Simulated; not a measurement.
The parent structure is SiC in the zinc blende structure (space group F-43m, No. 216; a = 4.356 Å).

Now apply this change: electron doping at 1.0×10^21 cm⁻³ (0.0207 per cell), with a uniform compensating background at fixed cell and a 300 K Fermi–Dirac width.

The values are results of r2SCAN (PAW; 500 eV plane waves; no spin-orbit coupling), not measurements.

Base, band edges from the VBM (valence, conduction): X -3.33, 1.71; W -4.81, 5.72; L -1.11, 5.99; Γ 0.00, 6.82; K -2.71, 3.54; U -2.71, 3.54 eV.

**Question.** Give the band edges at the high-symmetry points of the new zone, measured from its valence-band maximum.

**Answer.** 
```
point  valence edge (eV)  conduction edge (eV)
-----  -----------------  --------------------
Γ                   0.00                  6.81
X                  -3.33                  1.70
U                  -2.71                  3.53
K                  -2.71                  3.53
L                  -1.10                  5.99
W                  -4.82                  5.71
```

The gap between the valence and conduction bands is 1.70 eV, indirect, Γ → X. The Fermi level lies 0.49 eV above the conduction edge, so the doped crystal is metallic.

Carriers are added with a uniform compensating background; total energy and stress of such cells depend on the potential's zero and are not compared; many-body gap narrowing is missing at this level. Stability against distortions was not tested.
